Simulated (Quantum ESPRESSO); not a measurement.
# Refining one setting for BaPbO3 (C2/m, 10 atoms in the cell)

```
CELL_PARAMETERS angstrom
      4.26255    -4.24401     0.00000
      4.26255     4.24401     0.00000
     -4.20083     0.00000     4.27875
ATOMIC_POSITIONS crystal
  Ba 0.74351 0.74351 0.99458
  Ba 0.25649 0.25649 0.00542
  Pb 0.50000 0.00000 0.50000
  Pb 0.00000 0.50000 0.50000
  O  0.18043 0.18043 0.43897
  O  0.81957 0.81957 0.56103
  O  0.71243 0.28757 0.00000
  O  0.28757 0.71243 0.00000
  O  0.70687 0.29313 0.50000
  O  0.29313 0.70687 0.50000
```

Method: PBEsol, GBRV 1.5 ultrasoft (PBESOL) pseudopotentials (plane waves; Quantum ESPRESSO).

The starting cell comes from a database of computed structures (which also holds hypothetical and non-ambient phases and stackings), without a prior relaxation at this level. Its lattice was rescaled by a random factor within 2.5 % of one. Spin-orbit coupling is off.

Held fixed: occupations = smearing; smearing = gauss; degauss = 0.0073499 Ry; potentials = {Ba: ba_pbesol_v1.uspp.F.UPF, Pb: pb_pbesol_v1.uspp.F.UPF, O: o_pbesol_v1.2.uspp.F.UPF}; K_POINTS = automatic 3 3 4 0 0 0; conv_thr = 1e-10 Ry; mixing_beta = 0.5. Moved along with it: ecutrho.

ΔF is the free energy per atom less that of the last row (60 Ry). The gap is taken only over the k-points of this coarse mesh, which can miss band edges, so it doesn't show that the material is an insulator: measured BaPbO3 conducts like a metal.

| ecutwfc | ΔF (meV/atom) | pressure (GPa) | largest force (eV/Å) | gap on the mesh (eV) | plane waves | iterations |
|---|---|---|---|---|---|---|
| 16 Ry | 5915.9 | -181.83 | 0.240 | – | 1143 | 12 |
| 20 Ry | 1927.0 | -74.54 | 0.093 | 0.214 | 1592 | 13 |
| 24 Ry | 574.1 | -27.27 | 0.060 | 0.257 | 2089 | 13 |
| 28 Ry | 164.0 | -8.79 | 0.024 | 0.266 | 2657 | 14 |
| 32 Ry | 41.1 | -1.49 | 0.031 | 0.273 | 3211 | 14 |
| 36 Ry | 11.9 | 1.04 | 0.032 | 0.275 | 3836 | 14 |
| 40 Ry | (withheld) | 1.62 | 0.031 | 0.274 | 4509 | 14 |
| 46 Ry | (withheld) | 1.54 | 0.031 | 0.275 | 5573 | 14 |
| 52 Ry | 2.5 | 1.51 | 0.032 | 0.275 | 6646 | 14 |
| 60 Ry | 0.00 | 1.60 | 0.032 | 0.275 | 8214 | 14 |

Task: Fill in the missing entries.

Result: 
- 40 Ry, ΔF (meV/atom): 7.5
- 46 Ry, ΔF (meV/atom): 5.6
